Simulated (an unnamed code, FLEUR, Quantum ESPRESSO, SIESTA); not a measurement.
**Code comparison for Mo₂C (P-3m1, 3 atoms in the cell)**

Self-consistent single point, at a second geometry (lattice scaled by 0.98). First geometry:

```yaml
crystal:
  lattice:
    - [3.12573, 0.00000, 0.00000]
    - [-1.56286, 2.70696, 0.00000]
    - [0.00000, 0.00000, 4.74473]
  atoms:
    - { symbol: Mo, position: [0.33333, 0.66667, 0.24977] }
    - { symbol: Mo, position: [0.66667, 0.33333, 0.75023] }
    - { symbol: C, position: [0.00000, 0.00000, 0.50000] }
```

Shared settings, as the unnamed code writes them: kpoints.mp_grid.grid = 14 14 8; scf.occupations.method = gaussian; scf.occupations.width = 0.1 eV. Potentials and cutoffs stand in the table.

```
code                                                                                                                                      model  ΔF from the first geometry (meV/atom)  pressure (GPa)  largest force (eV/Å)           cutoff
----------------  -----------------------------------------------------------------------------------------------------------------------------  -------------------------------------  --------------  --------------------  ---------------
Quantum ESPRESSO                                                                           PBEsol, GBRV 1.5 ultrasoft (PBESOL) pseudopotentials                                  -79.6           -8.48                 0.201            40 Ry
FLEUR                                                                           PBEsol, all-electron FLAPW (FLEUR), scalar-relativistic valence                                      –               –                 0.190  Kmax 4.5 1/bohr
SIESTA            GGA PBEsol, numerical atomic orbitals DZP, PseudoDojo PBEsol standard norm-conserving potentials (rewritten from UPF to PSML)                                  -74.8           -6.81                 0.229      grid 400 Ry
unnamed                                                                                                         PBEsol, PAW files made with PBE                                  -78.0           -7.99                 0.187           420 eV
```

A dash marks a value that a program does not give, or that is left out as unsure.

On the unnamed code's run: spin polarisation is off.

The spread over the programs that give each value: ΔF from the first geometry within 4.8 meV/atom; pressure within 1.67 GPa; size of the largest force within 0.042 eV/Å. The sizes hide a difference in sign: SIESTA's forces on the Mo atoms point the opposite way to those of the plane-wave programs.

SIESTA uses small atom-centred bases, whose incompleteness enters pressures, forces and empty levels differently from a plane-wave cutoff. FLEUR treats all electrons, but the usual bases taken here (sphere radii, linearisation, local orbitals, empty states) were not tested for convergence, so the values are no reference for the others. The unnamed code's pressure is given at a fixed set of plane waves, as the other plane-wave codes print theirs; with its correction for the finite basis it is -7.89 GPa. In the pressure, SIESTA (by 1.42) lies more than 1 GPa from the median of the plane-wave programs. In the force vectors, SIESTA (by 0.423) lies more than 0.08 eV/Å from the median of the plane-wave programs.

The starting cell comes from a database of computed structures (which also holds hypothetical and non-ambient phases and stackings), without a prior relaxation at this level. Its lattice was rescaled by a random factor within 2.5 % of one. For this run, on top of that: lattice scaled by 0.98.

Left out of this page: Elk (not drawn, or without a comparable value).

Keys are those of the unnamed code.
